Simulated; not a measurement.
Consider ZnS in the zinc blende structure (space group F-43m, No. 216; a = 5.443 Å). Axes: x, y, z lie along the cube axes.

(Cell as relaxed with PBE.)

Levels (PAW, earlier PAW set): PBE (420 eV, without spin-orbit coupling); r2SCAN (500 eV, no spin-orbit coupling).

Each level relaxes its own structure.

```csv
base,PBE,r2SCAN
volume per atom,20.16 Å³,19.58 Å³
lattice parameter a,5.443 Å,5.390 Å
band gap,2.01 eV,2.70 eV
```

Modification: compressive biaxial strain of 3.61 % in the plane normal to [111], as in epitaxy on a mismatched substrate; the out-of-plane cell vector and the atoms relax.

```json
[
 {"quantity": "band gap", "PBE": "2.02 eV", "r2SCAN": "2.69 eV"},
 {"quantity": "gap character", "PBE": "direct at Γ", "r2SCAN": "direct at Γ"},
 {"quantity": "electron mass", "PBE": "0.14 mₑ out of plane, 0.20 mₑ in plane (at Γ)", "r2SCAN": "0.16 mₑ out of plane, 0.23 mₑ in plane (at Γ)"},
 {"quantity": "energy relative to the base (free energy F)", "PBE": "+26 meV/atom", "r2SCAN": "+27 meV/atom"}
]
```

PBE's band gap lies 0.67 eV below r2SCAN's; PBE's energy relative to the base lies 1.6 meV/atom below r2SCAN's; the two agree on the gap character. Neither level is exact; r2SCAN is the comparison here, not a measurement.

Effective masses come from finite differences of ±0.01 Å⁻¹. No phonon test of stability was made. Labels are those of the standard path for the cell's own space group.
